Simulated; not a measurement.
Start from BaTiO3 (space group Amm2, No. 38; a = 3.971 Å, b = 5.784 Å, c = 5.836 Å). Axes: x, y, z lie along a, b, c of the conventional cell.

(Cell as relaxed with PBE.)

Levels (PAW, earlier PAW set): PBE (420 eV, no spin-orbit coupling); r2SCAN (500 eV, scalar-relativistic without spin-orbit coupling).

Each level relaxes its own structure.

```
base                  PBE    r2SCAN
---------------  --------  --------
volume per atom  13.40 Å³  13.02 Å³
band gap          2.40 eV   2.66 eV
```

Now apply this change: uniaxial strain ε_xx = −2.56 %, all other strain components held at zero, atoms relaxed at fixed cell.

```csv
quantity,PBE,r2SCAN
energy relative to the base (free energy F),+7.6 meV/atom,[?]
smallest direct gap,2.97 eV,[?]
"pressure (mean of the normal stresses, compression positive)",41.7 kbar,[?]
band gap,2.44 eV,[?]
electron mass,"0.52 mₑ along x, 1.4 mₑ along y, 0.97 mₑ along z (at Γ)",[?]
```

Q: Predict the r2SCAN column.

A: 
- energy relative to the base (free energy F), r2SCAN: +8.5 meV/atom
- smallest direct gap, r2SCAN: 3.14 eV
- pressure (mean of the normal stresses, compression positive), r2SCAN: 47.0 kbar
- band gap, r2SCAN: 2.70 eV
- electron mass, r2SCAN: 0.49 mₑ along x, 1.3 mₑ along y, 0.88 mₑ along z (at Γ)

PBE's energy relative to the base lies 0.8 meV/atom below r2SCAN's; PBE's smallest direct gap lies 0.161 eV below r2SCAN's; PBE's pressure lies 5.3 kbar below r2SCAN's; PBE's band gap lies 0.26 eV below r2SCAN's. Neither level is exact; r2SCAN is the comparison here, not a measurement.

Effective masses come from finite differences of ±0.01 Å⁻¹. Whether these cells are dynamically stable was not tested. All final runs are without spin polarisation. This is not the structure that BaTiO3 has at room temperature and ambient pressure.
